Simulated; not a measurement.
```yaml
crystal:
  lattice:
    - [0.00054, 6.15948, 6.16009]
    - [6.16146, -0.00094, 6.16157]
    - [6.16043, 6.15992, 0.00010]
  atoms:
    - { symbol: Sn, position: [0.00251, 0.99967, 0.99739] }
    - { symbol: Pb, position: [0.00033, 0.00189, 0.49876] }
    - { symbol: Pb, position: [0.99980, 0.50016, 0.00199] }
    - { symbol: Pb, position: [0.00061, 0.49931, 0.50119] }
    - { symbol: Sn, position: [0.49989, 0.99830, 0.00004] }
    - { symbol: Pb, position: [0.49987, 0.00050, 0.49922] }
    - { symbol: Sn, position: [0.50115, 0.50194, 0.99965] }
    - { symbol: Pb, position: [0.50210, 0.49970, 0.50011] }
    - { symbol: Se, position: [0.25342, 0.24921, 0.24539] }
    - { symbol: Se, position: [0.24922, 0.24262, 0.75563] }
    - { symbol: Se, position: [0.25400, 0.75270, 0.23967] }
    - { symbol: Se, position: [0.24911, 0.75114, 0.75540] }
    - { symbol: Se, position: [0.74905, 0.25122, 0.24437] }
    - { symbol: Se, position: [0.74865, 0.24730, 0.75585] }
    - { symbol: Se, position: [0.74904, 0.75377, 0.24466] }
    - { symbol: Se, position: [0.74240, 0.74927, 0.75635] }
```

The mixing enthalpy is taken against the end members in the rock salt type (which need not be the stable form of SnSe), relaxed in the same cell and mesh, with SnSe held in the symmetric form, which may not be a minimum.

Methods: PBE (plane waves to 420 eV, PAW); PBE with spin-orbit coupling (plane waves to 420 eV, PAW). Geometries and values that name no level are of the first. Values not marked SOC have no spin–orbit coupling. Its k-point mesh 4×4×4, Fermi–Dirac width 0.01 eV.

Give the composition and order of this alloy cell, and its volume, bond lengths, mixing enthalpy and gap.

A 16-atom cell of (Pb,Sn)Se started in the rock salt structure, site fractions Pb 0.625, Sn 0.375, short-range order -0.07 among the nearest mixed sites of the first mixed sublattice (0 is random, a negative value favours unlike neighbours), space group P1 at the end.
| Property | Value |
|---|---|
| volume per atom | 29.23 Å³ |
| Pb–Se bonds (within 1.22 times the sum of covalent radii) | 3.101 Å on average, from 3.058 to 3.145 (30) |
| Se–Sn bonds (within 1.22 times the sum of covalent radii) | 3.047 Å on average, from 3.010 to 3.084 (18) |
| mixing enthalpy per site of the mixed sublattice | 10 meV |
| departure of the mean lattice parameter from Vegard's line | under 0.15 %, inside the noise of the relaxations |
| PBE gap over the mesh and listed points off it | closed or nearly so |
| PBE+SOC gap over the mesh and listed points off it | closed or nearly so |
